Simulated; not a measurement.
Surface: C(111) 1x1 surface, 12 top atoms, 3 bilayers, bottom bilayer H-capped and fixed, every top atom capped by H; cell 7.5 x 8.7 Å; two neighbouring H replaced by NH2; about 5 Å thick over the host's atoms, 36 atoms held. Calculation: PBE-D3(BJ) (plane waves to 420 eV, PAW). Sampling: 2x1x1 k points. The slab states were run without spin polarisation. No Hubbard U. Slab thickness, cell and mesh are as stated and are not converged limits. No zero-point or entropy terms are included. Each state was relaxed from one prepared geometry.

End state of this step: the surface fragment of DMZ exchanges a second ligand with a neighbouring N-H group. Atoms near the product:

```csv
atom,x (Å),y (Å),z (Å)
H(14),7.509,-0.104,7.785
C(32),3.782,2.168,6.732
H(45),2.519,-0.015,7.803
H(46),3.823,2.145,7.830
C(63),6.276,2.175,6.706
H(76),5.033,-0.014,7.805
H(77),6.250,2.180,7.810
C(78),5.044,4.355,6.700
H(92),5.048,4.358,7.801
N(94),2.719,4.520,8.271
H(96),2.868,5.491,8.514
N(97),1.216,1.915,8.271
H(98),4.027,1.404,10.264
H(99),8.001,1.293,8.517
Zn(a0),1.478,3.498,9.117
C(a5),4.704,2.224,10.533
H(a6),5.733,1.941,10.277
H(a7),4.422,3.120,9.965
H(a8),4.639,2.421,11.610
```

Question: What energy does it take to move CH4 into the gas, one a cell, with the surface relaxed behind it, and what are its closest contacts before it leaves?

Answer: 0.20 eV. Its closest contacts to the rest of the cell: H(a7)...H(46) 2.42 Å, H(a6)...H(77) 2.53 Å, H(98)...H(46) 2.55 Å.

Here DMZ is dimethylzinc.
